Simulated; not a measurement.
Consider a (111) superlattice of 3 double layers of BeS and 15 of ZnO (both in the zinc blende type), in-plane lattice that of BeS; the cell holds Be3S3Zn15O15 (ZnO held in this type, which need not be the stable form).

The numbers are results of PBE (plane waves to 420 eV, PAW), not measurements. Scalar-relativistic, without spin–orbit coupling; PBE gaps are too small against experiment. Its k-point mesh 9×9×1, Fermi–Dirac width 0.01 eV.

**Question.** Predict its period and gap.

**Answer.** The period comes out as 47.03 Å and the in-plane lattice vector is 3.448 Å. The strain of bulk ZnO held on this lattice, in plane and along the normal is +5.58 %, then -4.06 % and the PBE gap of the superlattice over the mesh and listed points off it is under 0.05 eV, a closing that PBE's small gaps can cause. The band offsets is not given, since the middle of a layer isn't like its bulk (the averaged potential bends, or planes rumple or pair).
